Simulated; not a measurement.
**HfO2: carrier doping**

The parent structure is HfO₂ (space group P4_2/nmc, No. 137; a = 3.605 Å, c = 5.265 Å).

Carriers are added at fixed cell with a uniform background; the Fermi–Dirac width is that of 300 K.

Computed with PBE, PAW, 420 eV (scalar-relativistic without spin-orbit coupling, not spin-polarised), earlier PAW set.

Notes on the quantities. Fermi level from band edge: Fermi level relative to the doped band's edge (positive inside the band; to 0.05 eV).

| change | largest internal atomic displacement | Fermi level from band edge | gap between the host's bands | gap character |
|---|---|---|---|---|
| undoped | – | – | 4.67 eV | indirect, Z → Γ |
| electrons 3.0×10^21 cm⁻³ | – | +0.40 eV | 4.66 eV | indirect, Z → Γ |
| electrons 7.0×10^21 cm⁻³ | 0.012 Å | +0.50 eV | 4.67 eV | indirect, Z → Γ |
| electrons 1.0×10^22 cm⁻³ | 0.016 Å | +0.55 eV | 4.67 eV | indirect, Z → Γ |
| electrons 2.0×10^22 cm⁻³ | 0.299 Å | +0.70 eV | 3.51 eV | – |
| holes 3.0×10^21 cm⁻³ | 0.012 Å | ? | ? | indirect, Z → Γ |
| holes 7.0×10^21 cm⁻³ | 0.040 Å | +0.15 eV | 4.77 eV | indirect, A → Γ |
| holes 1.0×10^22 cm⁻³ | 0.293 Å | +0.55 eV | 3.86 eV | indirect, M → Γ |
| holes 2.0×10^22 cm⁻³ | 0.299 Å | +0.70 eV | 4.27 eV | – |

**Question.** Fill in the withheld entries from the trend.

**Answer.** 
- holes 3.0×10^21 cm⁻³, Fermi level from band edge: +0.10 eV
- holes 3.0×10^21 cm⁻³, gap between the host's bands: 4.74 eV

Carriers are added with a uniform compensating background; total energy and stress of such cells depend on the potential's zero and are not compared; many-body gap narrowing is missing at this level. With Hf present, leaving out spin-orbit coupling can change the band edges. At 2.0×10^22 cm⁻³ of either carrier the atoms relax to the higher symmetry I4/mmm, and at 1.0×10^22 cm⁻³ holes they come very close to it, so these three gaps belong to a changed structure. Magnetic order, which holes in oxygen 2p bands can favour, was not tried. Stability against distortions was not tested. This is not the structure that HfO2 has at room temperature and ambient pressure. Labels are those of the standard path for the cell's own space group.
